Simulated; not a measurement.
GaP under load (space group I-4m2), r2SCAN with spin-orbit coupling, rigid bands run with an electronic-structure code. Condition of this run: uniaxial stress zz = -2 GPa (compression positive) (the target of the relaxation). Band gap 1.71 eV, N_c = 2.46e19 cm⁻³ and N_v = 1.08e19 cm⁻³ at 300 K, conductivity masses along z (a = (0.00, 2.71, 2.78) Å; b = (2.71, 0.00, 2.78) Å; c = (2.71, 2.71, 0.00) Å) of 0.248 mₑ (electrons) and 0.475 mₑ (holes). Take k_BT = 0.02585 eV.

Question: A film of it is 5 nm thick, with its normal along the direction named. Estimate the confinement energies in an infinite well.

Answer: ħ²π²/(2m t²) = 0.376 eV·nm²/(m/mₑ × t²) gives 60.6 meV for electrons and 31.7 meV for holes, so the gap would widen to about 1.80 eV. Finite barriers and nonparabolic bands lower this, and with several valleys or bands the heaviest mass along the normal sets the lowest level, not this average.

Question: What thermal injection velocity √(2k_BT/πm) limits a ballistic channel along the direction named?

Answer: 1.08e7 cm/s for electrons and 7.81e6 cm/s for holes, a ratio of √(m_h/m_e) = 1.38, for dilute carriers.

Question: What built-in voltage has an abrupt junction with N_A = 1e16 and N_D = 1e18 cm⁻³, all dopants ionised?

Answer: V_bi = E_g/e − (k_BT/e) ln(N_c N_v/(N_A N_D)) = 1.71 − 0.02585 × 10.19 = 1.45 V, for the computed gap.

Rigid bands with the computed gap; masses take one relaxation time for all states.
